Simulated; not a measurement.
A run: SnO with a change (biaxial strain −1.13 %, plane normal [001], relaxed out of plane); PBEsol-D3(BJ), no SOC.

Input:

Input:
```yaml
crystal:
  lattice:
    - [3.7274588932, 0, 0]
    - [0, 3.7274588932, 0]
    - [0, 0, 4.5856187675]
  atoms:
    - { symbol: Sn, position: [0.5, 0, 0.2534799168] }
    - { symbol: Sn, position: [0, 0.5, 0.7465200832] }
    - { symbol: O, position: [0, 0, 0] }
    - { symbol: O, position: [0.5, 0.5, 0] }
basis: { ecutwfc: 420, ecutrho_ratio: 4, xc_grid: 2, fft_grid_basis: typed }
kpoints: { mp_grid: { grid: [12, 12, 10] } }
hamiltonian:
  xc: pbesol
  dispersion: d3bj
  pseudopotentials: { kind: paw }
scf: { occupations: { method: fermi_dirac, width: 0.05 } }
relax: { f_tol: 0.005, max_steps: 50, cell: { stress_tol: 0.01, fix: [a, b, gamma] } }
output: { forces: true, stress: true }
checkpoint: { write: state.ck, write_every: 1000 }
```

Output (explanatory and most iteration lines left out):

```
Relaxation: its limit of steps is 50 (relax.max_steps)
Pseudopotential: Sn, paw, valence charge 14
Pseudopotential: O, paw, valence charge 6
Crystal: 4 atoms, lattice volume = 63.712 Å³
Basis set: ecut = 420 eV, 1239 PW (Γ), exchange–correlation on 50×50×64 points (8 copies of the dense FFT grid, shifted against one another)
Bands: 24, of which v1, the nominal top of the filled ones, is band 20 counted from 1 (19 counted from 0)
Symmetry: 16 space group operations
Space group: P4/nmm (ITA 129), of the structure as read, at distance tolerance 4.0e-5 Å
k-points: 168 of 1440
Functional: x = pbesol(κ = 0.804, μ = 0.12345679012345678), c = pbesol(β = 0.046)
SCF iter   1: F=—  HF=-13022.347721 eV  |F-HF|=—  |Δ(HF+E_count)|=         —  Δρ=1.52e-2  dr2=1.21e-1  ethr=1.77e-3  ⟨swp⟩=6.0  Hψ=18347  notcnv=0
SCF iter   2: F=—  HF=-13022.318280 eV  |F-HF|=—  |Δ(HF+E_count)|=   2.94e-2  Δρ=2.67e-3  dr2=2.46e-3  ethr=3.04e-4  ⟨swp⟩=2.0  Hψ=7082  notcnv=0
SCF 1 converged in 7 iterations: F = -13022.317896 eV  dr2 = 2.26e-8
relax step   1: F+E_penalty+E_count = -13022.31789613 eV  Δ(F+E_penalty+E_count) = +0.000e0 eV  max|allowed force component| = 1.923e-1 eV/Å  Δτ_max = 0.0000 Å  P = +2.050 GPa  Ω = 63.712 Å³  fix = [a, b, gamma]  reactions: a +2.607, b +2.607 GPa  (7 SCF iters, dr2 threshold 1.00e-7 eV, accepted)
[... steps on the carried basis left out ...]
relax step   6: F+E_penalty+E_count = -13022.31979503 eV  Δ(F+E_penalty+E_count) = -5.313e-5 eV  max|allowed force component| = 4.102e-6 eV/Å  Δτ_max = 0.0002 Å  P = +1.333 GPa  Ω = 63.732 Å³  energy of the carried Pulay correction = +5.232e-5 eV  fix = [a, b, gamma]  reactions: a +1.999, b +1.999 GPa  (5 SCF iters, dr2 threshold 7.08e-10 eV, accepted)
Crystal: 4 atoms, lattice volume = 63.732 Å³
SCF iter   1: F=—  HF=-13022.319758 eV  |F-HF|=—  |Δ(HF+E_count)|=         —  Δρ=4.17e-6  dr2=4.95e-9  ethr=8.77e-8  ⟨swp⟩=3.2  Hψ=29004  notcnv=0
SCF iter   2: F=—  HF=-13022.319724 eV  |F-HF|=—  |Δ(HF+E_count)|=   3.39e-5  Δρ=2.09e-6  dr2=1.63e-9  ethr=1.24e-11  ⟨swp⟩=3.5  Hψ=9698  notcnv=0
SCF 7 converged in 6 iterations: F = -13022.319724 eV  dr2 = 1.90e-13
SCF converged after 6 iterations
Free energy (F): -13022.319724 eV
Internal energy: -13022.316224 eV  (E = F + TS)
E sigma→0 (E₀):  -13022.317974 eV
Entropy (-TS):   -0.003500 eV (-0.875 meV/atom)
Fermi energy:    11.324981 eV
  E_disp       = -0.951388  (pairwise vdW)
--- Forces (eV/Å), atoms counted from 1 ---
  atom   1  Sn     0.00000000     0.00000000     0.00001554
  atom   2  Sn     0.00000000     0.00000000    -0.00001554
  atom   3  O      0.00000000     0.00000000     0.00000000
  atom   4  O      0.00000000     0.00000000    -0.00000000
--- Stress (GPa, compression-positive) ---
        1.998502       0.000000       0.000000
        0.000000       1.998502       0.000000
        0.000000       0.000000      -0.001312
  P = ⅓ Tr σ = 1.3319 GPa (13.319 kbar)
--- Relaxed structure (5 steps of the walk, 5 accepted, 2 SCFs on fresh bases) ---
  cell:  # Å, volume = 63.7315 Å³
    - [3.7274588932, 0.0, 0.0]
    - [0.0, 3.7274588932, 0.0]
    - [0.0, 0.0, 4.586999646675169]
  atoms:
    - { symbol: Sn, position: [0.5, 3.9420097729539715e-40, 0.25550037194121356] }
    - { symbol: Sn, position: [2.2465513696064683e-36, 0.5, 0.7444996280587863] }
    - { symbol: O, position: [-2.244186163742696e-36, -3.9420097729539715e-40, 1.891482441008227e-19] }
    - { symbol: O, position: [0.5, 0.5, 1.8914824410082257e-19] }
```

The bands overlap in this run, so it treats SnO as a metal, as it does the unstrained crystal. Real SnO is a semiconductor with a small indirect gap, which this level misses. No phonon test of stability was made. The final runs are not spin-polarised. The cell was made from SnO in the litharge type structure (space group P4/nmm, No. 129; layered, stacked along the Cartesian z axis) by this change: biaxial strain −1.13 %, plane normal [001], relaxed out of plane.
